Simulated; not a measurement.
GaP (I-4m2), the program with r2SCAN with spin-orbit coupling, rigid bands: Condition of this run: uniaxial stress along [001] of 1.4 GPa (compression positive) (the target of the relaxation). band gap 1.62 eV, N_c = 1.23e19 cm⁻³ and N_v = 7.20e18 cm⁻³ at 300 K, conductivity masses along x (a = (0.00, 2.73, 2.68) Å; b = (2.73, 0.00, 2.68) Å; c = (2.73, 2.73, 0.00) Å) of 0.244 mₑ (electrons) and 0.442 mₑ (holes). Take k_BT = 0.02585 eV.

### Question
What built-in voltage has an abrupt junction with N_A = 1e16 and N_D = 1e18 cm⁻³, all dopants ionised?

### Answer
V_bi = E_g/e − (k_BT/e) ln(N_c N_v/(N_A N_D)) = 1.62 − 0.02585 × 9.09 = 1.39 V. It follows the computed gap one for one.

### Question
A film of it is 5 nm thick, with its normal along x, across the stress axis. Estimate the confinement energies in an infinite well.

### Answer
ħ²π²/(2m t²) = 0.376 eV·nm²/(m/mₑ × t²) gives 61.6 meV for electrons and 34.0 meV for holes, so the gap would widen to about 1.72 eV. Finite barriers and nonparabolic bands lower this, and with several valleys or bands the heaviest mass along the normal sets the lowest level, not this average.

### Question
Find the intrinsic carrier density and the intrinsic Fermi level.

### Answer
n_i = √(N_c N_v) exp(−E_g/2k_BT) = 9.41e18 × exp(−31.33) = 2.3e5 cm⁻³. The level lies (k_BT/2) ln(N_v/N_c) = -7 meV from mid-gap (positive towards the conduction band). Each 0.1 eV added to the gap lowers n_i by a factor of 6.9.

Rigid, parabolic bands with the computed gap; masses take one relaxation time for all states. Geometry: cell and atoms relaxed with PBEsol.
